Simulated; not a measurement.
## PBE against r2SCAN: Mg3Sb2, pressure 4.2 GPa

Base system: Mg₃Sb₂ (space group P-3m1, No. 164; a = 4.5959 Å, c = 7.2716 Å).

(Cell as relaxed with PBE.)

Levels (PAW): PBE (420 eV, scalar-relativistic without spin-orbit coupling); r2SCAN (500 eV, no spin-orbit coupling).

Each level relaxes its own structure.

```json
[
 {"base": "volume per atom", "PBE": "26.60 Å³", "r2SCAN": "26.18 Å³"},
 {"base": "lattice parameter a", "PBE": "4.596 Å", "r2SCAN": "4.567 Å"},
 {"base": "band gap", "PBE": "0.15 eV", "r2SCAN": "0.61 eV"}
]
```

Modification: a hydrostatic pressure of 4.2 GPa.

```json
[
 {"quantity": "smallest direct gap", "PBE": "1.27 eV", "r2SCAN": "1.80 eV"},
 {"quantity": "band gap", "PBE": "0.15 eV", "r2SCAN": "0.48 eV"},
 {"quantity": "shift of the gap caused by the change", "PBE": "0.00 eV", "r2SCAN": "-0.13 eV"}
]
```

PBE's smallest direct gap lies 0.53 eV below r2SCAN's; PBE's band gap lies 0.33 eV below r2SCAN's; PBE's shift of the gap caused by the change lies 0.13 eV above r2SCAN's. Neither level is exact; r2SCAN is the comparison here, not a measurement.

Spin-orbit coupling, missing from the scalar runs, can matter with Sb. Load acts through the strain it causes; cell and atoms are relaxed under it. No phonon test of stability was made. Both levels give Mg3Sb2 an open, indirect gap, whose size depends on the level of theory.
